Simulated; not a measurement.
Start of a relaxation of Ba(Ti,Zr)O3 alloy cell Ba4Ti3ZrO12 (perovskite start), prepared with a machine-learned potential:

```yaml
crystal:
  lattice:
    - [4.09808, 4.11935, 0.00395]
    - [-4.09469, 4.11595, 0.00177]
    - [0.00217, 0.00571, 8.24800]
  atoms:
    - { symbol: Ba, position: [0.99235, 0.99797, 0.00342] }
    - { symbol: Ba, position: [0.99658, 0.99841, 0.49559] }
    - { symbol: Ba, position: [0.49323, 0.49729, 0.00358] }
    - { symbol: Ba, position: [0.49391, 0.49839, 0.49540] }
    - { symbol: Ti, position: [0.47719, 0.99838, 0.23988] }
    - { symbol: Ti, position: [0.49917, 0.99843, 0.73603] }
    - { symbol: Ti, position: [0.97556, 0.49887, 0.25337] }
    - { symbol: Zr, position: [0.99908, 0.49869, 0.75308] }
    - { symbol: O, position: [0.50648, 0.00098, 0.01740] }
    - { symbol: O, position: [0.50723, 0.00100, 0.51147] }
    - { symbol: O, position: [0.00750, 0.50126, 0.01522] }
    - { symbol: O, position: [0.00901, 0.50224, 0.49640] }
    - { symbol: O, position: [0.26561, 0.75836, 0.25604] }
    - { symbol: O, position: [0.26100, 0.75939, 0.75580] }
    - { symbol: O, position: [0.76480, 0.25806, 0.25726] }
    - { symbol: O, position: [0.74448, 0.24300, 0.75640] }
    - { symbol: O, position: [0.26505, 0.24475, 0.25638] }
    - { symbol: O, position: [0.26071, 0.24111, 0.75624] }
    - { symbol: O, position: [0.76390, 0.74482, 0.25719] }
    - { symbol: O, position: [0.74388, 0.75833, 0.75636] }
```

Computed with PBE (plane waves to 420 eV, PAW). Scalar-relativistic, without spin–orbit coupling; the runs are not spin-polarised. Its k-point mesh 4×4×3, Fermi–Dirac width 0.01 eV.

Held fixed: nothing of the cell; free forces relaxed under 0.03 eV/Å.

What does it relax into, and how much energy is released?

The energy falls by 0.025 eV, and the end has space group Pm.

```yaml
crystal:
  lattice:
    - [4.10103, 4.10247, 0.01030]
    - [-4.08618, 4.08768, 0.00015]
    - [0.01022, 0.01044, 8.22054]
  atoms:
    - { symbol: Ba, position: [0.99275, 0.99995, 0.00324] }
    - { symbol: Ba, position: [0.99694, 0.99996, 0.49542] }
    - { symbol: Ba, position: [0.49335, 0.49994, 0.00342] }
    - { symbol: Ba, position: [0.49448, 0.49994, 0.49581] }
    - { symbol: Ti, position: [0.47548, 0.99992, 0.23946] }
    - { symbol: Ti, position: [0.49802, 0.99992, 0.73562] }
    - { symbol: Ti, position: [0.97422, 0.49992, 0.25207] }
    - { symbol: Zr, position: [0.99798, 0.49993, 0.75192] }
    - { symbol: O, position: [0.50711, 0.00000, 0.01769] }
    - { symbol: O, position: [0.50678, 0.99999, 0.51174] }
    - { symbol: O, position: [0.00812, 0.50001, 0.01455] }
    - { symbol: O, position: [0.00877, 0.50001, 0.49707] }
    - { symbol: O, position: [0.26532, 0.75682, 0.25675] }
    - { symbol: O, position: [0.26101, 0.75807, 0.75660] }
    - { symbol: O, position: [0.76454, 0.25652, 0.25688] }
    - { symbol: O, position: [0.74553, 0.24278, 0.75697] }
    - { symbol: O, position: [0.26528, 0.24326, 0.25677] }
    - { symbol: O, position: [0.26101, 0.24191, 0.75665] }
    - { symbol: O, position: [0.76451, 0.74359, 0.25689] }
    - { symbol: O, position: [0.74553, 0.75730, 0.75702] }
```
